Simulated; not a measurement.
Start of a relaxation of zinc blende CuI, (110) cell, strained to AlAs (held in plane at the lattice of AlAs):

```
CELL_PARAMETERS angstrom
      4.05122     0.00000     0.00000
      0.00000     5.72716     0.00000
      0.00000     0.00000     4.47190
ATOMIC_POSITIONS crystal
  Cu 0.00000 0.00000 0.00000
  I  0.50000 0.25000 0.00000
  Cu 0.50000 0.50000 0.50000
  I  0.00000 0.75000 0.50000
```

Calculation: PBE (plane waves to 420 eV, PAW). Spin–orbit coupling is left out. Its k-point mesh 8×6×7, Fermi–Dirac width 0.01 eV.

Held fixed: cell quantities a, b, angles; free forces relaxed under 0.01 eV/Å.

Problem. What does it relax into, and how much energy is released?

Solution. The energy falls by 0.082 eV, and the end has space group Imm2, which the start had and the run cannot lower.

```
CELL_PARAMETERS angstrom
      4.05122     0.00000     0.00000
      0.00000     5.72716     0.00000
      0.00000     0.00000     4.53746
ATOMIC_POSITIONS crystal
  Cu 0.00000 0.98578 0.00000
  I  0.50000 0.26422 0.00000
  Cu 0.50000 0.48578 0.50000
  I  0.00000 0.76422 0.50000
```
